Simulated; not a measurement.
## The (11-20) surface of epsilon TaN in its 1x1 cell (cut with top plane 2 N, bottom plane 3 Ta), outermost plane spacing 0.46 Å in the ideal cut

Level of theory: PBE (plane waves to 420 eV, PAW).

Slab: 30 atoms, N15Ta15, 11.5 Å thick at the start; k 13x4x1, smearing 0.1 eV, dipole-corrected; all atoms relaxed; held to the start's symmetry, so lower structures may exist; no spin, no spin-orbit, no U.

```yaml
surface energy (mean of two unlike faces): 2.59 J/m²
surface energy before relaxation (mean of two unlike faces): 2.97 J/m²
work_function_of_the_top_face: 5.66 eV
energy_released_by_relaxation: 1.23 eV
cost: about 13 core-minutes (a rough figure)
```
